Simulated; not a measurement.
A periodic model of amorphous B40C8H24:

```xyz
72
Lattice="8.5859 0.0000 0.0000 0.0000 8.5859 0.0000 0.0000 0.0000 8.5859" Properties=species:S:1:pos:R:3 pbc="T T T"
B      2.2789     5.6463     0.1068
B      3.3476     0.7947     6.6380
B      0.6312     0.3171     3.1748
B      8.4014     7.0015     7.5968
B      2.8370     3.9394     2.4513
B      6.9289     6.8258     0.0149
B      1.3277     3.2344     1.4094
B      2.5175     4.4007     4.0592
B      8.3107     2.5777     7.1758
B      2.8701     1.7913     5.3164
B      1.1080     2.5334     8.4018
B      7.4376     7.3296     5.2290
B      2.2787     2.6586     3.9538
B      2.2512     5.2013     5.5076
B      2.8301     7.7106     6.9550
B      8.1514     1.6609     3.1124
B      1.1886     2.0438     2.8346
B      0.7652     5.4127     7.4953
B      3.3291     6.2438     6.1093
B      6.8076     7.5211     7.0055
B      3.0747     3.0845     7.2511
B      0.0844     4.4966     1.5992
B      0.7924     0.0244     7.2664
B      5.5791     6.3493     7.5728
B      1.8428     0.2523     5.8159
B      2.8416     7.3459     0.1208
B      1.3896     7.0569     7.9445
B      6.8044     2.2052     2.3650
B      2.8632     4.8423     7.2053
B      8.2342     4.2463     4.5032
B      7.9495     5.3724     0.2811
B      3.9788     5.1116     4.8969
B      0.4992     2.7566     4.2836
B      0.8767     5.5605     4.4469
B      2.0580     5.5463     2.8671
B      3.8680     6.3817     7.7383
B      0.6421     4.6165     5.9490
B      8.4095     3.3262     2.7902
B      0.2410     3.9991     8.4679
B      4.8393     6.5971     5.0978
C      6.3559     5.2572     8.5632
C      6.2210     6.4107     5.9002
C      0.3792     7.0358     4.7349
C      0.1666     3.1710     5.7458
C      0.2577     1.2613     7.9824
C      3.9259     1.8207     7.7374
C      1.8223     4.8414     1.4729
C      1.0854     8.2753     4.5854
H      3.9378     3.7460     2.0354
H      4.5707     7.6661     4.6234
H      4.6499     4.1862     5.2743
H      2.5227     6.6467     2.8678
H      3.0469     8.0736     1.0374
H      7.0644     4.4317     4.3272
H      5.7755     4.9337     0.8418
H      6.4576     0.0717     6.9375
H      3.8070     1.5254     0.1990
H      6.6047     2.1446     1.1808
H      4.0663     1.2248     5.4893
H      1.8365     2.7407     7.3700
H      3.0597     2.9467     5.9162
H      0.3789     8.0864     2.3214
H      4.6914     5.8117     4.0132
H      6.6554     5.4054     5.9183
H      8.1142     5.6588     1.6429
H      8.1851     1.0141     0.2403
H      5.0054     1.9393     7.5534
H      6.7226     7.4345     1.0197
H      5.8674     2.5034     3.0632
H      7.2159     2.9063     7.5995
H      6.3890     4.4952     7.7749
H      7.0221     8.3142     4.6915
```

Computed with PBE, scalar-relativistic without spin-orbit coupling (plane waves to 420 eV, PAW).

Preparation: random packing, a CHGNet melt and quench, and a DFT relaxation. The hot cell started wider than the set density and was brought back towards it in steps. It is the lowest in DFT energy of 2 quenches. It is a model cell: composition and starting density were chosen by hand, and all elements were melted together. No dispersion term was used. Its density started from a set value of 1.45 and ended at 1.45 g/cm³. The simulated quench (nominally 880 K/ps over its main leg) is rapid and tends to freeze in more defects than a deposited or slowly cooled glass has. Values belong to this one cell and scatter from quench to quench. The volume was held where the preparation left it, at a PBE pressure of -1.5 GPa (tension). Stress components on the final sampling reach 2.4 GPa. On a 2×2×2 Γ-centred mesh force components of up to 0.16 eV/Å stay, since the relaxation ran on one k-point at (1/4, 1/4, 1/4).

Cut-offs for bonds: B-B 2.08 Å, B-C 1.96 Å, B-H 1.42 Å, C-C 1.66 Å, C-H 1.32 Å, H-H 0.90 Å.

Q: Give the coordination numbers, mean bond lengths and angles.

A: 
```json
{
  "Mean coordination of B": "5.42 (6 with 4, 13 with 5, 19 with 6, 2 with 7)",
  "Mean coordination of C": "4.12 (2 with 3, 3 with 4, 3 with 5)",
  "Mean coordination of H": "1.17 (20 with 1, 4 with 2)",
  "Mean B-B bond": "1.808 Å (spread 0.100 Å, 85 counted)",
  "Mean B-C bond": "1.633 Å (spread 0.066 Å, 25 counted)",
  "Mean B-H bond": "1.251 Å (spread 0.067 Å, 22 counted)",
  "Mean C-H bond": "1.096 Å (spread 0.003 Å, 6 counted)",
  "Bond angle at B": "mean 99.7°, spread 29.7°",
  "Bond angle at C": "mean 106.2°, spread 21.6°"
}
```
